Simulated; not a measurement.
A structure of (MgS)6/(MgSe)6 wurtzite (0001) superlattice on MgS (MgS and MgSe held in this type, which need not be the stable form) off equilibrium:

```xyz
24
Lattice="4.0541 0.0000 0.0000 -2.0270 3.5110 0.0000 0.0000 0.0000 40.7534" Properties=species:S:1:pos:R:3 pbc="T T T"
Mg     0.0000     2.3406     0.0000
S      0.0000     2.3406     2.4416
Mg     2.0271     1.1703     3.2468
S      2.0271     1.1703     5.6884
Mg     0.0000     2.3406     6.4936
S      0.0000     2.3406     8.9352
Mg     2.0271     1.1703     9.7404
S      2.0271     1.1703    12.1820
Mg     0.0000     2.3406    12.9872
S      0.0000     2.3406    15.4288
Mg     2.0271     1.1703    16.2340
S      2.0271     1.1703    18.6756
Mg     0.0000     2.3406    19.4808
Se     0.0000     2.3406    22.1470
Mg     2.0271     1.1703    23.0263
Se     2.0271     1.1703    25.6924
Mg     0.0000     2.3406    26.5717
Se     0.0000     2.3406    29.2379
Mg     2.0271     1.1703    30.1171
Se     2.0271     1.1703    32.7833
Mg     0.0000     2.3406    33.6626
Se     0.0000     2.3406    36.3287
Mg     2.0271     1.1703    37.2080
Se     2.0271     1.1703    39.8742
```

Calculation: PBE (plane waves to 420 eV, PAW). No spin–orbit coupling. Its k-point mesh 9×9×1, Fermi–Dirac width 0.01 eV.

What forces act on the atoms (eV/Å, in the order given), and what is the pressure?


```csv
atom,Fx,Fy,Fz
Mg1,0.000,0.000,0.172
S2,0.000,0.000,0.296
Mg3,0.000,0.000,-0.261
S4,0.000,0.000,0.272
Mg5,0.000,0.000,-0.273
S6,0.000,0.000,0.272
Mg7,0.000,0.000,-0.272
S8,0.000,0.000,0.272
Mg9,0.000,0.000,-0.273
S10,0.000,0.000,0.272
Mg11,0.000,0.000,-0.275
S12,0.000,0.000,0.296
Mg13,0.000,0.000,0.112
Se14,0.000,0.000,-0.575
Mg15,0.000,0.000,0.550
Se16,0.000,0.000,-0.557
Mg17,0.000,0.000,0.557
Se18,0.000,0.000,-0.557
Mg19,0.000,0.000,0.557
Se20,0.000,0.000,-0.557
Mg21,0.000,0.000,0.557
Se22,0.000,0.000,-0.557
Mg23,0.000,0.000,0.560
Se24,0.000,0.000,-0.591
```

Pressure: 1.96 GPa.
